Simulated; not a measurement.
By hand: energy change on adding 2 H to slab B from H2 (gas)

We look at the energy change on adding 2 H to slab B from H2 (gas). Reaction: cell B + H2 (gas) → cell A. A negative value means that the right-hand side lies lower.

A: a slab of TiAl (P4/mmm) cut along (101), 10 atoms, rectangular cell of 2.82 × 4.96 Å (14.0 Å²), symmetry Pm, 8.0 Å thick under 16 Å of vacuum, in-plane vectors held at the crystal's; planes from bottom to top: TiAl × 4 | H2; added, foreign or displaced atoms, above the top plane: H bound to 1 Al at 1.91 Å and 2 Ti at 1.99 Å; H bound to 1 Ti at 1.90 Å and 2 Al at 1.96 Å; against B it holds 2 H more, on a cell with two atoms a plane. Spin state of A with PBE: run without spin.

B: a slab of TiAl (P4/mmm) cut along (101), 8 atoms, rectangular cell of 2.82 × 4.96 Å (14.0 Å²), symmetry P2/m, 7.1 Å thick under 16 Å of vacuum, in-plane vectors held at the crystal's; planes from bottom to top: TiAl × 4; all atoms within 0.5 Å of the crystal's sites, so no reconstruction; spin state with PBE: run without spin.

Setting: static, neutral cells (PAW) whose structures rest at the PBE level. The program runs with its default PAW set. A dispersion term (D3(BJ), or D4 for r2SCAN) was computed beside these levels and is taken off wherever the name lacks it. Cell A has symmetry Pm and got no random move, so less symmetric positions, which may lie lower, weren't tried.

Total energies of the cells in eV, at zero smearing width. They compare only within one column; the weights balance every element.

```csv
cell,atoms,weight,PBE
A: TiAl(101) slab with 2 H,10,+1,-12181.74735
B: TiAl(101) slab,8,−1,-12148.93042
H2 (gas),2,−1,-31.74439
```

PBE: (-12181.74735) − (-12148.93042) − (-31.74439) = -1.073 eV.

What follows from the PBE value: Per mole of the reaction as written, -1.073 eV × 96.485 = -103.5 kJ.
